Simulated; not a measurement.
```
AgI
1.0
    0.00000     3.22500     3.22500
    3.22500     0.00000     3.22500
    3.22500     3.22500     0.00000
Ag I
1 1
Direct
  0.00000   0.00000   0.00000
  0.75000   0.75000   0.75000
```

Levels: band masses from PBEsol with spin-orbit coupling, rigid bands; dielectric response from the program with LDA.

Problem. Estimate the Fröhlich constants and the polar-limited mobilities at 300 K.

Solution. electrons: mass 0.159 mₑ, α = 0.36, about 780 cm²/(V·s) by the iterated Boltzmann equation for weak coupling; holes: mass 0.71 mₑ, α = 0.75, about 83 cm²/(V·s) by the iterated Boltzmann equation for weak coupling (ε∞ 5.9, static ε 7.3, LO 16.1 meV).

Model: isotropic Fröhlich coupling of one parabolic band to one effective longitudinal optical (LO) phonon, from the dielectric constants and phonon modes at the zone centre, chosen so that α equals the sum over the polar modes. Acoustic, nonpolar, intervalley and impurity scattering are left out, and they lower the mobility further; with several valleys or bands the averaged mass is a rough stand-in. Semilocal functionals tend to overestimate ε∞, which makes α low and the mobility high.
